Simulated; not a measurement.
Formation energy of the localised charge states of O interstitial in beta Ga2O3 (start: void with 3O nearest, no. 2; 120-site cell, 2×2×2 shifted sampling) against the Fermi level, Ga-rich (Δμ(O) = -3.04 eV; only phases computed here count, gases as isolated molecules at 0 K). Calculation: PBE, PAW (plane waves to 420 eV).

Charges with a result: +1, 0, −1, −2. Others weren't obtained, and one of them could lie lower, also by skipping a charge.

Cell and caveats: 120-site cell; 2×2×2 shifted k-points; host gap 2.01 eV; charged states image-corrected; not converged in cell size; flagged in the runs: a host whose relaxation on this sampling wasn't shown to rest, a strain field that reaches the edge of the cell.

| E_F − E_VBM (eV) | q = +1 | q = 0 | q = −1 | q = −2 |
|---|---|---|---|---|
| 0.00 | 4.92 | 5.26 | 7.39 | 9.25 |
| 0.25 | 5.17 | 5.26 | 7.14 | 8.75 |
| 0.50 | 5.42 | 5.26 | 6.89 | 8.24 |
| 0.75 | 5.67 | 5.26 | 6.64 | 7.74 |
| 1.00 | 5.92 | 5.26 | 6.39 | 7.24 |
| 1.26 | 6.17 | 5.26 | 6.14 | 6.74 |
| 1.51 | 6.42 | 5.26 | 5.88 | 6.24 |
| 1.76 | 6.67 | 5.26 | 5.63 | 5.73 |
| 2.01 | 6.92 | 5.26 | 5.38 | 5.23 |

Crossings of the lowest lines: (+1/0) at 0.34 eV, and (0/−2) just below the conduction band edge at 2.01 eV.
